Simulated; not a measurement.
We consider BeF2 (P3₁21, No. 152), described by Hartree–Fock (PAW).

Settings: plane-wave cutoff 460 eV, 6×6×6 k mesh, Fermi–Dirac smearing 0.01 eV, scalar-relativistic PAW data made under PBE.

Cell (measured lattice):

```cif
data_Be3F6
_chemical_formula_sum 'Be3 F6'
_space_group_name_H-M_alt 'P3121'
_space_group_IT_number 152
_space_group_name_Hall 'P 31 2"'
_cell_length_a 4.73900
_cell_length_b 4.73900
_cell_length_c 5.18750
_cell_angle_alpha 90.000
_cell_angle_beta 90.000
_cell_angle_gamma 120.000
loop_
_atom_site_label
_atom_site_type_symbol
_atom_site_symmetry_multiplicity
_atom_site_Wyckoff_symbol
_atom_site_fract_x
_atom_site_fract_y
_atom_site_fract_z
_atom_site_occupancy
Be1 Be 3 a 0.53000 0.53000 0.00000 1
F1 F 6 c 0.41640 0.26710 0.21312 1
```

### Question
Predict the band gap and smallest direct gap on the k points sampled.

### Answer

band gap: 20.61 eV (on the SCF k mesh) (indirect)
smallest direct gap on the k points sampled: 20.80 eV

Note: cell and atoms aren't relaxed at this level (largest force component 0.12 eV/Å, pressure -0.9 GPa).

The computed numbers hold no vibrational or temperature effects.

Cost on a shared machine: very roughly 4 core-minutes.
